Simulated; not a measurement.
```
CELL_PARAMETERS angstrom
     11.48399     0.00083     0.00000
      0.00083    11.48194     0.00000
      0.00000     0.00000    11.48203
ATOMIC_POSITIONS crystal
  Al 0.49985 0.99968 0.99993
  Ga 0.75000 0.25000 0.00012
  Ga 0.75000 0.00021 0.25013
  Ga 0.00003 0.00028 0.00026
  Ga 0.25000 0.25000 0.99998
  Ga 0.49997 0.49972 0.00026
  Ga 0.75000 0.75000 0.99997
  Al 0.25018 0.99980 0.25022
  Ga 0.50009 0.25008 0.25004
  Ga 0.75000 0.49979 0.25013
  Ga 0.49998 0.00018 0.49964
  Ga 0.75000 0.25000 0.49958
  Ga 0.74992 0.00005 0.74998
  Al 0.00015 0.50032 0.99993
  Ga 0.25000 0.75000 0.99978
  Ga 0.99991 0.24992 0.25004
  Al 0.24982 0.50020 0.25022
  Ga 0.50006 0.75003 0.25011
  Al 0.00021 0.99969 0.50021
  Al 0.25000 0.25000 0.50006
  Al 0.49979 0.50031 0.50021
  Al 0.75000 0.75000 0.50028
  Ga 0.25004 0.00007 0.75000
  Ga 0.49987 0.24995 0.75001
  Ga 0.75008 0.49995 0.74998
  Ga 0.99994 0.74997 0.25011
  Ga 0.00002 0.49982 0.49964
  Ga 0.25000 0.75000 0.49989
  Ga 0.00013 0.25005 0.75001
  Ga 0.24996 0.49993 0.75000
  Ga 0.49999 0.75004 0.75000
  Ga 0.00001 0.74996 0.75000
  As 0.62458 0.12459 0.12470
  As 0.87542 0.37541 0.12470
  As 0.87549 0.12458 0.37543
  As 0.12550 0.12464 0.12546
  As 0.37450 0.37536 0.12546
  As 0.62501 0.62490 0.12500
  As 0.87499 0.87510 0.12500
  As 0.37433 0.12507 0.37498
  As 0.62451 0.37542 0.37543
  As 0.87466 0.62521 0.37539
  As 0.62494 0.12507 0.62466
  As 0.87506 0.37493 0.62466
  As 0.87510 0.12494 0.87499
  As 0.12509 0.62449 0.12507
  As 0.37491 0.87551 0.12507
  As 0.12567 0.37493 0.37498
  As 0.37488 0.62445 0.37494
  As 0.62534 0.87479 0.37539
  As 0.12505 0.12498 0.62434
  As 0.37495 0.37502 0.62434
  As 0.62501 0.62498 0.62443
  As 0.87499 0.87502 0.62443
  As 0.37515 0.12472 0.87533
  As 0.62490 0.37506 0.87499
  As 0.87521 0.62481 0.87523
  As 0.12512 0.87555 0.37494
  As 0.12494 0.62488 0.62470
  As 0.37506 0.87512 0.62470
  As 0.12485 0.37528 0.87533
  As 0.37520 0.62474 0.87500
  As 0.62479 0.87519 0.87523
  As 0.12480 0.87526 0.87500
```

The mixing enthalpy is taken against the end members in the zinc blende type, relaxed in the same cell and mesh.

Level of theory: PBE (plane waves to 420 eV, PAW). Spin–orbit coupling is left out; PBE gaps are too small against experiment. Its k-point mesh 2×2×2 shifted by 0.5, 0.5, 0.5, Fermi–Dirac width 0.01 eV.

### Question
Give the composition and order of this alloy cell, and its volume, bond lengths, mixing enthalpy and gap.

### Answer
A 64-atom cell of (Al,Ga)As started in the zinc blende structure, site fractions Al 0.250, Ga 0.750, short-range order -0.06 among the nearest mixed sites of the first mixed sublattice (0 is random, a negative value favours unlike neighbours), space group P2 at the end.
| Item | Result |
|---|---|
| volume per atom | 23.66 Å³ |
| As–Ga bonds (within 1.22 times the sum of covalent radii) | 2.488 Å on average, from 2.485 to 2.491 (96) |
| Al–As bonds (within 1.22 times the sum of covalent radii) | 2.481 Å on average, from 2.480 to 2.482 (32) |
| mixing enthalpy per site of the mixed sublattice | 4 meV |
| departure of the mean lattice parameter from Vegard's line | under 0.15 %, inside the noise of the relaxations |
| PBE gap over the mesh and listed points off it | 0.48 eV |
